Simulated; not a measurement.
Surface dipole of S on the unreconstructed (0001) surface of hexagonal WC (top plane W) against coverage, at the site 'over C at depth 1.4 Å', the lowest in the largest cell among the sites where it stayed whole and in place in three cells or more (slabs this thin don't tell apart sites within some 0.05 eV). Each cell holds one S; the change of the work function counts from the clean slab in the same cell, the adsorption energy from ⅛ S8(g) (no zero-point or thermal terms).

Level of theory: PBE (plane waves to 420 eV, PAW).

Slabs of 7 planes (8.4 Å), the lower half held, dipole-corrected, Fermi-Dirac smearing 0.1 eV, no spin-orbit coupling.

| area an adsorbate A (Å²) | k-mesh | Δφ (eV) | E_ads (eV) | height (Å) | moment of the cell (μB) |
|---|---|---|---|---|---|
| 29.6 | 6x6 | 0.13 | -3.51 | 1.72 | no spin |
| 14.8 | 6x12 | 0.25 | -3.09 | 1.70 | no spin |
| 7.4 | 12x12 | 0.03 | -2.47 | 1.67 | no spin |

Work out the dipole that each adsorbate adds along the outward normal, from the Helmholtz relation, and say how it changes with coverage.

A sheet of dipoles p at n = 1/A per area shifts the vacuum level, Δφ = −e n p/ε₀, so p = −ε₀ A Δφ/e with ε₀ = 0.005526 e/(V·Å) and 1 e·Å = 4.803 D. A = 29.6 Å²: p = -0.021 e·Å = -0.10 D. A = 14.8 Å²: p = -0.020 e·Å = -0.10 D. A = 7.4 Å²: p = -0.001 e·Å = -0.01 D. The dipole points into the surface at the lowest coverage (positive end inward, raising the work function) and all but vanishes in the densest layer, where a Δφ of 0.03 eV is too small for slabs this thin to settle its size or sign.

Topping's model of dipoles that weaken each other is not fitted: it wants three cells n × n with a clear dipole that keeps its sign and shrinks with coverage.

Binding. From the thinnest to the densest layer E_ads moves by about 1.0 eV: binding is weaker in the densest layer. The k-meshes are equally dense in all three cells, but the slabs are thin, which leaves some hundredths of an eV open.
